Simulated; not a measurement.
# Cl on the 1x1 (110) surface of bcc W, one in a 2x1 cell, started at the site 'hollow W-W-W'

Computed with PBE (plane waves to 420 eV, PAW).

Model: 9-atom slab, 6.6 Å thick at the start under the adsorbate (thin: gaps and levels are the slab's own), 6x12x1 mesh, Fermi-Dirac 0.1 eV, dipole correction, 4 atoms held, the rest relaxed; no symmetry held; no spin, no spin-orbit, no U, no dispersion correction. At the end it is bonded to 3 W. In PBE it is, or lies within 0.03 eV of, the lowest of the starts that converged.

```yaml
adsorption energy against ½ Cl2(g): -2.08 eV
work_function_of_the_top_face: 4.19 eV
change_of_the_work_function: -0.63 eV
change_of_the_step_from_the_bottom_to_the_top_vacuum_level_against_the_clean_slab: -0.61 eV
energy_released_by_relaxation: 0.28 eV
height of the binding atom over the mean of the host atoms within 0.3 Å of the top one: 1.890 Å
nearest_host_atoms_of_the_binding_atom (each atom of the cell counted once, so the third bond, to a periodic image, is not listed): W at 2.47 Å, W at 2.53 Å
largest_move_of_a_host_atom: 0.11 Å
cost: very roughly 6 core-minutes
```

A negative adsorption energy means that the adsorbate is more stable on the surface than in its reference.
